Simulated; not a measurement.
Bi2Se3, pressure series

Consider Bi2Se3 in the Bi2Te3 type structure (space group R-3m, No. 166; a = 4.0814 Å, c = 27.6656 Å (hexagonal axes)).

Cell and atoms are relaxed at each pressure.

Computed with Kohn–Sham DFT with the PBEsol-D3(BJ) functional, run with PAW and 420 eV plane waves, no SOC.

Base values:

The c/a ratio is 6.778.

Q: The aim is a c/a ratio between 8.026 and 8.573. Which of these changes reaches it?
A) pressure −1 GPa
B) pressure 60 GPa
C) pressure 30 GPa
D) pressure −2 GPa

A: C, pressure 30 GPa. It gives 8.347; pressure −2 GPa gives 6.896; pressure 60 GPa gives 9.962; pressure −1 GPa gives 6.815. Changes not listed may reach it too

The mesh was chosen for an insulator and is coarse for the gapless case. From pressure 30 GPa on, the axis ratios lie over 15 % from the base's, so the cell there is far from its starting form. Load acts through the strain it causes; cell and atoms are relaxed under it. Stability against distortions was not tested. Competing high-pressure phases were not computed. All final runs are without spin polarisation.
